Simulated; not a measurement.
Consider Te (space group P3_121, No. 152; a = 4.521 Å, c = 5.955 Å; made of chains).

The values are results of PBE (PAW; 420 eV plane waves; no spin-orbit coupling), earlier PAW set, not measurements.

For the base:

| Property | Result |
|---|---|
| Lattice parameter a | 8.544 bohr |
| Electron mass | 0.065 mₑ along c, 0.046 mₑ across (at H) |
| Band gap | 0.23 eV |
| Gap character | indirect, L–H (80 % along) → H |

Modification: Se takes the place of Te on all its sites, then cell and atoms are relaxed.

Q: How does this affect the lattice parameter a, electron mass, band gap and gap character?

A: The lattice parameter a rises by 0.011 bohr (8.544 bohr → 8.555 bohr); the electron mass changes from 0.065 mₑ along c, 0.046 mₑ across (at H) to 0.16 mₑ along c, 0.37 mₑ across (at H); the band gap grows by 0.80 eV, from 0.23 eV to 1.03 eV; the gap character changes from indirect, L–H (80 % along) → H to indirect, L → H.

With Te present, leaving out spin-orbit coupling can change the band edges. Effective masses come from finite differences of ±0.01 Å⁻¹. Stability against distortions was not tested. No dispersion term is included, though the crystal is made of layers, chains or molecules, so its spacings can come out too wide. The slight rise in a comes from this: in measurement, a is smaller in Se than in Te. Te is a narrow-gap semiconductor in measurement too, though PBE tends to make gaps too small.
